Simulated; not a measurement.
CrPdO2 (R-3m, No. 166; start mp-1063607) was calculated with PBEsol (PAW).

Settings: plane-wave cutoff 520 eV, 22×22×22 k mesh, Fermi–Dirac smearing 0.05 eV, spin-polarised with ferromagnetic order (one Cr per cell), scalar-relativistic PAW data made under PBE.

Cell (relaxed with PBEsol):

```xyz
4
Lattice="1.4596 0.8427 5.9742 -1.4596 0.8427 5.9742 0.0000 -1.6854 5.9742" Properties=species:S:1:pos:R:3 pbc="T T T"
Cr     0.0000     0.0000     8.9614
Pd     0.0000     0.0000     0.0000
O      0.0000     0.0000    15.9236
O      0.0000     0.0000     1.9991
```

Estimate the magnetic moment (largest site, within a sphere) that the calculation returns.


* **magnetic moment (largest site, within a sphere)**: 2.26 μB

Note: the magnetic order was assumed, not searched for or taken from measurement. The real delafossite PdCrO2 is a metal whose Cr moments order antiferromagnetically at low temperature, which this one-Cr cell can't hold.

Moments are spin moments.

Computed values are for the static lattice.

Computing time: roughly 5 core-minutes.

A start named mp-… is a Materials Project structure, which can be a computed phase never made.
